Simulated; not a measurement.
## Converging the k-point mesh at a smearing width of 0.05 eV: As (R-3m, 2 atoms in the cell)

```
As
1.0
    3.69877    -1.88940     0.00000
    3.69877     1.88940     0.00000
    2.73362     0.00000     3.12698
As
2
Direct
  0.23172   0.23172   0.23172
  0.77300   0.77300   0.77300
```

Computed with PBE (plane waves, PAW).

Base settings: basis.ecutwfc = 420 eV; kpoints.mp_grid.grid = 11 11 11; hamiltonian.xc = pbe; hamiltonian.pseudopotentials = {kind: paw} (the program's default PAW files); scf.occupations.method = fermi_dirac; scf.occupations.width = 0.1 eV.

In this ladder: scf.occupations.width = 0.05 eV.

The second cell is the first with its lattice scaled by 0.98.

Only quantities that move along the ladder and can be compared are tabulated.

The count of work is k-points × plane waves × bands × iterations; it is no time. 

The starting cell has typed, rounded lattice constants, without a prior relaxation at this level. Its lattice was rescaled by up to half a per cent. One atom was moved a little off its site on purpose. The program's pressure includes its estimate of the finite-basis (Pulay) stress.

Steps (kpoints.mp_grid.grid): 4 4 4; 5 5 5; 7 7 7; 8 8 8; 10 10 10; 12 12 12; 14 14 14; 17 17 17; 20 20 20; 25 25 25.

### Question
What is the coarsest kpoints.mp_grid.grid that holds the energy of the compressed cell less the first within 0.2 meV/atom of the last step, with all finer ones?

### Answer
12 12 12, at 0.13 of the last step's count of work; the step before is off by 0.41 meV/atom.

### Question
What is the coarsest kpoints.mp_grid.grid that holds the free energy within 1 meV/atom of the last step, with all finer ones?

### Answer
14 14 14, at 0.20 of the last step's count of work; the step before is off by 1.1 meV/atom.

### Question
What is the coarsest kpoints.mp_grid.grid that holds the pressure within 0.2 GPa of the last step, with all finer ones?

### Answer
7 7 7, at 0.026 of the last step's count of work; the step before is off by 0.28 GPa.

| kpoints.mp_grid.grid | free energy less the last step's (meV/atom) | energy of the compressed cell less the first (meV/atom) | pressure (GPa) | largest difference of a force vector from the last step's (eV/Å) | count of work / last |
|---|---|---|---|---|---|
| 4 4 4 | -28.39 | 26.94 | 0.93 | 0.308 | 0.0076 |
| 5 5 5 | -21.09 | 24.84 | 0.65 | 0.154 | 0.013 |
| 7 7 7 | -10.87 | 26.13 | 0.81 | 0.037 | 0.026 |
| 8 8 8 | -6.78 | 25.64 | 0.80 | 0.015 | 0.038 |
| 10 10 10 | -2.90 | 26.23 | 0.86 | 0.015 | 0.079 |
| 12 12 12 | -1.11 | 26.53 | 0.91 | 0.012 | 0.13 |
| 14 14 14 | -0.36 | 26.51 | 0.91 | 0.011 | 0.20 |
| 17 17 17 | 0.25 | 26.65 | 0.93 | 0.007 | 0.33 |
| 20 20 20 | 0.26 | 26.72 | 0.94 | 0.001 | 0.53 |
| 25 25 25 | 0.00 | 26.64 | 0.93 | 0.000 | 1.0 |

The energy difference between the two cells stays within 1 meV/atom of the last step's from 7 7 7 on, the total only from 14 14 14 on: much of the error is common to both cells and cancels.

Keys are those of the program.
